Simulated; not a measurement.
## Contacts to MgO-rs (001, MgO face)

Plane-wave PAW runs of the program at PBE, 420 eV, without spin–orbit coupling and spin-polarised for magnetic metals alone: periodic stacks cut from bulk faces, the metal strained to the host (Ti is compressed along one in-plane axis and stretched along the other, each by far more than the mean shows), one local minimum each, barriers from the potential line-up. PBE gaps are too small, so electron and hole barriers sum to less than measured.

```csv
metal face,host face,atoms; faces of host | metal; metal's strain (%, mean of the two in-plane axes),hole barrier (eV),electron barrier (eV)
(1) TaC-rs (001),MgO-rs (001),28; MgO/MgO | CTa/CTa; -5.0,3.54,0.92
(2) TaN-rs (001),MgO-rs (001),28; MgO/MgO | NTa/NTa; -3.7,[?],[?]
(3) TiC-rs (001),MgO-rs (001),28; MgO/MgO | CTi/CTi; -1.8,2.19,2.27
(4) Au (001),MgO-rs (001),22; MgO/MgO | Au/Au; +2.3,[?],[?]
(5) Ti (100),MgO-rs (001),64; MgO/MgO | Ti/Ti; -0.3,[?],[?]
(6) V (001),MgO-rs (001),24; MgO/MgO | V/V; +0.4,3.65,0.81
```

**Question.** What belongs in the gaps?

**Answer.** 
- (2) TaN-rs (001), hole barrier (eV): 3.90
- (2) TaN-rs (001), electron barrier (eV): 0.56
- (4) Au (001), hole barrier (eV): 1.69
- (4) Au (001), electron barrier (eV): 2.78
- (5) Ti (100), hole barrier (eV): 3.29
- (5) Ti (100), electron barrier (eV): 1.17
